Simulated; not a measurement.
The reference is GaSb in the zinc blende structure (space group F-43m, No. 216).

```yaml
crystal:
  lattice:
    - [0.00000, 3.05573, 3.05573]
    - [3.05573, 0.00000, 3.05573]
    - [3.05573, 3.05573, 0.00000]
  atoms:
    - { symbol: Ga, position: [0.00000, 0.00000, 0.00000] }
    - { symbol: Sb, position: [0.25000, 0.25000, 0.25000] }
```

Cartesian axes are those of the cell as printed.

The values are results of an electronic-structure code, PBEsol, PAW, cutoff 420 eV, no spin-orbit coupling, not measurements.

Base values:

| Item | Result |
|---|---|
| Pressure | 0.0 GPa |
| Shortest interatomic distance | 2.646 Å |

It is then changed as follows: the cell is compressed by 0.50 % along z with no lateral relaxation, atoms relaxed at fixed cell.

Question: Predict the new pressure.

Answer: The pressure (mean of the normal stresses, compression positive) goes from zero to 0.3 GPa.

Question: Predict the new valley order.

Answer: The valley order (the lowest conduction-band minima on the path, energy above the VBM, named in the base's zone) comes out as Γ 0.02 eV; L along [1-11] 0.35 eV; a point along [001], about 0.9 Å⁻¹ from Γ 0.75 eV; a point along [100], about 0.9 Å⁻¹ from Γ 0.79 eV.

Question: Predict the new shortest interatomic distance.

Answer: The shortest interatomic distance drops by 0.004 Å (2.646 Å → 2.642 Å).

With Sb present, leaving out spin-orbit coupling can change the band edges. The changed cell carries an imposed strain. Stability against distortions was not tested. The final runs are not spin-polarised. The Γ minimum at 0.02 eV lies within the smearing width of 0.05 eV, so the gap is nearly closed at this level.
